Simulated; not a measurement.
End structure of a Ag slab with (111) faces (9 atoms a cell, 9 planes), at the in-plane lattice given:

```
CELL_PARAMETERS angstrom
      2.89207     0.00000     0.00000
      1.44603     2.50460     0.00000
      0.00000     0.00000    36.00000
ATOMIC_POSITIONS crystal
  Ag 0.33333 0.33333 0.21690
  Ag 0.66667 0.66667 0.28413
  Ag 0.00000 0.00000 0.35082
  Ag 0.33333 0.33333 0.41771
  Ag 0.66667 0.66667 0.48460
  Ag 0.00000 0.00000 0.55148
  Ag 0.33333 0.33333 0.61837
  Ag 0.66667 0.66667 0.68506
  Ag 0.00000 0.00000 0.75229
```

Slab: 9 atoms; k 12x12x1, smearing 0.1 eV, dipole-corrected; all atoms relaxed; symmetry of the start imposed; no spin, no spin-orbit, no U.

Problem. Predict the work function of the top face from PBE.

Solution. 4.44 eV
